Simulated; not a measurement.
## La, element substitutions

The parent structure is La (space group P6_3/mmc, No. 194; a = 3.786 Å, c = 12.033 Å).

Each row replaces one element on all its sites; cell and atoms are relaxed.

Calculations: unnamed code, r2SCAN, PAW, cutoff 500 eV, no spin-orbit coupling.

```json
[
 {"change": "base", "volume per atom": "37.33 Å³", "c/a ratio": "3.179"},
 {"change": "La → Cs", "volume per atom": "124.68 Å³", "c/a ratio": "3.243"},
 {"change": "La → Ca", "volume per atom": "43.28 Å³", "c/a ratio": "3.284"},
 {"change": "La → Sr", "volume per atom": "56.90 Å³", "c/a ratio": "3.301"},
 {"change": "La → Ba", "volume per atom": "66.93 Å³", "c/a ratio": "3.283"}
]
```

Stability against distortions was not tested. As relaxed here, Ba is a hypothetical phase, not in the database extracts checked. For Cs in this form, whether it has been made was not checked. This is not the structure that Cs has at room temperature and ambient pressure. This is not the structure that Ca has at room temperature and ambient pressure. This is not the structure that Sr has at room temperature and ambient pressure.
